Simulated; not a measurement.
Cost and result by functional for the adsorption energy of H on the 1x1 (100) surface of rock-salt TiN (cut with top plane N + Ti), one in a 2x2 cell, started at the site 'bridge N-Ti (span 2.1 Å)', in the program (plane waves, PAW). Single points on the PBE structure, on one kind of machine; costs are rough ratios of the slab run's core time (references not counted) to the cheapest single point. r2SCAN's cost holds its higher cutoff (500 against 420 eV). Differences are taken against r2SCAN for comparison alone: no measured value is at hand, so the table doesn't rank accuracy.

Host crystal: rock-salt TiN, a metal or without a clear band gap (PBE).

Model: 33-atom slab, 6.5 Å thick at the start under the adsorbate (thin: gaps and levels are the slab's own), 5x5x1 mesh, Fermi-Dirac 0.1 eV, dipole correction, 16 atoms held, the rest relaxed; symmetry of the start imposed; no spin, no spin-orbit, no U, no dispersion correction. At the end it is bonded to Ti. In PBE it is, or lies within 0.03 eV of, the lowest of the starts that converged. These notes are the PBE run's. Adsorption energies are against ½ H2(g). A negative adsorption energy means that the adsorbate is more stable on the surface than in its reference.

```tsv
functional	relative cost	adsorption energy (eV)	less r2SCAN (eV)
RPBE	1	0.36	0.20
r2SCAN	2	0.16	0.00
PBE (the relaxed run's value)	–	0.33	0.16
```

The values span 0.20 eV, while the single points' costs differ by a factor of roughly 2. Differences are of unrounded values.

The program is a quantum-chemistry and plane-wave code.
